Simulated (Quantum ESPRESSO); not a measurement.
Input and output of a self-consistent single point for Cs2WBr6 (Fm-3m, 9 atoms in the cell) (Quantum ESPRESSO).

Method: PBEsol, PseudoDojo standard norm-conserving (PBESOL) pseudopotentials (plane waves; Quantum ESPRESSO).

```yaml
crystal:
  lattice:
    - [0.00000, 5.36650, 5.36650]
    - [5.36650, 0.00000, 5.36650]
    - [5.36650, 5.36650, 0.00000]
  atoms:
    - { symbol: W, position: [0.00000, 0.00000, 0.00000] }
    - { symbol: Br, position: [0.76322, 0.23678, 0.23678] }
    - { symbol: Br, position: [0.23678, 0.76322, 0.23678] }
    - { symbol: Br, position: [0.23678, 0.76322, 0.76322] }
    - { symbol: Br, position: [0.76322, 0.23678, 0.76322] }
    - { symbol: Br, position: [0.23678, 0.23678, 0.76322] }
    - { symbol: Br, position: [0.76322, 0.76322, 0.23678] }
    - { symbol: Cs, position: [0.25000, 0.25000, 0.25000] }
    - { symbol: Cs, position: [0.75000, 0.75000, 0.75000] }
```

Reference input (self-consistent single point, DFT, PBEsol, plane waves, PseudoDojo standard norm-conserving (PBESOL) pseudopotentials): ecutwfc = 75 Ry; occupations = smearing; smearing = methfessel-paxton; degauss = 0.0036749 Ry; potentials = {W: W.upf, Br: Br.upf, Cs: Cs.upf}; K_POINTS = automatic 3 3 3 0 0 0; conv_thr = 1e-10 Ry. This run's input differs from it in these lines:

```diff
@@ -15,3 +15,3 @@
   smearing = 'methfessel-paxton'
-  degauss = 0.0036749
+  degauss = 0.0073499
 /
@@ -35,3 +35,3 @@
 K_POINTS automatic
-3 3 3  0 0 0
+4 4 4  0 0 0
 CELL_PARAMETERS angstrom
```

The program printed (abridged):

```
     Self-consistent Calculation

     iteration #  1     ecut=    75.00 Ry     beta= 0.70

     Threshold (ethr) on eigenvalues was too large:
     Diagonalizing with lowered threshold

     total energy              =    -434.34114419 Ry
     estimated scf accuracy    <       0.19027853 Ry

     iteration #  2     ecut=    75.00 Ry     beta= 0.70

     total energy              =    -434.20619590 Ry
     estimated scf accuracy    <       1.37137591 Ry

     iteration #  3     ecut=    75.00 Ry     beta= 0.70

     total energy              =    -434.43578090 Ry
     estimated scf accuracy    <       0.03964621 Ry

   [... 7 blocks of this kind left out ...]

     iteration # 11     ecut=    75.00 Ry     beta= 0.70

     total energy              =    -434.43963373 Ry
     estimated scf accuracy    <          4.0E-10 Ry

     iteration # 12     ecut=    75.00 Ry     beta= 0.70
     c_bands:  1 eigenvalues not converged
     End of self-consistent calculation

     the Fermi energy is     5.1812 ev

!    total energy              =    -434.43963373 Ry
     estimated scf accuracy    <          2.7E-11 Ry
     smearing contrib. (-TS)   =      -0.00026219 Ry
     internal energy E=F+TS    =    -434.43937155 Ry

     convergence has been achieved in  12 iterations

     Forces acting on atoms (cartesian axes, Ry/au):

     atom    1 type  1   force =     0.00000000    0.00000000   -0.00000000
     atom    2 type  2   force =    -0.00951729    0.00000000    0.00000000
     atom    3 type  2   force =     0.00000000   -0.00951729   -0.00000000
     atom    4 type  2   force =     0.00951729    0.00000000    0.00000000
     atom    5 type  2   force =     0.00000000    0.00951729    0.00000000
   [... lines left out ...]

     Total force =     0.023313     Total SCF correction =     0.000017

          total   stress  (Ry/bohr**3)                   (kbar)     P=      -11.94
  -0.00008117  -0.00000000  -0.00000000          -11.94       -0.00       -0.00
  -0.00000000  -0.00008117  -0.00000000           -0.00      -11.94       -0.00
  -0.00000000  -0.00000000  -0.00008117           -0.00       -0.00      -11.94

   JOB DONE.
```

The run converged in 12 iterations. Against the reference run the free energy rises by 1.8 meV/atom, the pressure hardly changes (-1.22 to -1.19 GPa) and the largest force goes from 0.253 to 0.245 eV/Å. The full log also holds: “c_bands:  1 eigenvalues not converged”.

The starting cell comes from a database of published, mostly measured structures (it also holds non-ambient and calculated ones), without a prior relaxation at this level. Spin-orbit coupling is off. Spin polarisation is off too, although W(IV) is 5d² and is expected to carry unpaired spins: the energy, forces and pressure belong to a non-magnetic metallic state, not to the ground state.

Cost on one core of a shared machine: roughly 6 min.
